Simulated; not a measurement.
Defect migration in Nb2O5 (C2/c): interstitial O, charge state -2. The step: several atoms move together, O the farthest; the atom moves 1.25 Å along (-0.09, -0.07, 0.01) of the unit cell; the moving atom starts with neighbours Nb at 1.97, Nb at 2.02; O at 2.25, O at 2.28, O at 2.31 Å and ends with Nb at 1.97, Nb at 2.02; O at 2.25, O at 2.28, O at 2.31 Å. DFT values are from the program (plane-wave PAW, 420 eV unless said) in a cell of 112 host sites, spin-restricted, static, with no finite-size correction. The charge state is imposed; whether it is stable for some Fermi level was not computed. Sites that were not tried may lie lower. For the PBE band: the saddle point's order was not checked.

```tsv
Level	Forward barrier (eV)	Cost of the band or of the saddle's single point
CHGNet universal potential (has no charge state), its own band	0.40	-
PBE, the Γ point alone, band relaxed	0.57	about 2.9 core-hours (a rough figure)
PBE, a 2×2×2 k-point mesh shifted by half a step, same geometries	0.57	roughly 14 core-minutes
```

The program is a first-principles code.
